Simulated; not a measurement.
Alloy series in CsPbBr3

Consider CsPbBr3 in the cubic perovskite structure (space group Pm-3m, No. 221; a = 5.938 Å).

The other end (x = 1) is CsBiBr₃ in the cubic perovskite structure (space group Pm-3m, No. 221; a hypothetical phase, not in the database extracts checked): 41.15 Å³/atom, gap zero; this end may not be an ambient phase.

Bi replaces a fraction x of Pb; each row is one arrangement (x, atoms in the cell, starting space group or random), fully relaxed.

Calculations: r2SCAN (PAW, spin-orbit coupling left out).

Notes on the quantities. mixing energy: to 0.01 eV only: unlike meshes or grids; against an end that may be hypothetical.

```tsv
change	mixing energy	density
base	–	4.60 g/cm³
x(Bi) = 0.5, 10 atoms, Fm-3m	+0.03 eV/atom	4.66 g/cm³
x(Bi) = 0.5, 10 atoms, P4/mmm (arrangement A)	+0.02 eV/atom	4.64 g/cm³
x(Bi) = 0.5, 10 atoms, P4/mmm (arrangement B)	+0.01 eV/atom	4.65 g/cm³
```

These are small ordered cells, not random alloys; other orderings at the same x differ. With Pb present, leaving out spin-orbit coupling can change the band edges. No phonon test of stability was made. All final runs are without spin polarisation. An odd electron count without spin: Cs2BiPbBr6 and CsBiBr3. Many cubic perovskites are stable only at high temperature; tilts and polar distortions were not tested. This is not the structure that CsPbBr3 has at room temperature and ambient pressure.
